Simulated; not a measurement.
Wurtzite ZnTe (metastable phase), treated with r²SCAN-D4 (plane waves, PAW).

Settings: plane-wave cutoff 560 eV, 12×12×6 k mesh (along the axes of the cell as run), Fermi–Dirac smearing 0.01 eV, scalar-relativistic PAW data made under PBE.

Shape and atoms are relaxed at each volume.

The smallest gap on the k mesh against volume; x = 100 ln(V/28.219 Å³). One gap is withheld.

```json
[
 {"V (Å³/atom)": "27.090", "x": "-4.08", "gap (eV)": "?"},
 {"V (Å³/atom)": "27.655", "x": "-2.02", "gap (eV)": "1.995"},
 {"V (Å³/atom)": "28.219", "x": "0.00", "gap (eV)": "1.892"},
 {"V (Å³/atom)": "28.783", "x": "1.98", "gap (eV)": "1.793"},
 {"V (Å³/atom)": "29.348", "x": "3.92", "gap (eV)": "1.695"}
]
```

**Question.** Fit a straight line to the rows shown, give the volume deformation potential and predict the withheld gap.

**Answer.** Means of the 4 rows: x̄ = 0.970, ȳ = 1.8438 eV. Σ(x − x̄)(y − ȳ) = -0.9891 and Σ(x − x̄)² = 19.604, so the slope is -0.0505 eV per unit of x, and dE_g/d ln V = -5.0 eV. At x = -4.08: 1.8438 + (-0.0505) × (-4.08 − (0.970)) = 2.099 eV. The run gives 2.083 eV, 0.016 eV below the line. That is far more than the scatter of the other rows about it, so another conduction state may have become the band edge under compression, which a straight line can't foresee.

Spin–orbit coupling is not included; with these elements it can move the gap by several tenths of an eV or more.

Note: the bulk modulus comes from volumes at which shape and atoms were relaxed.
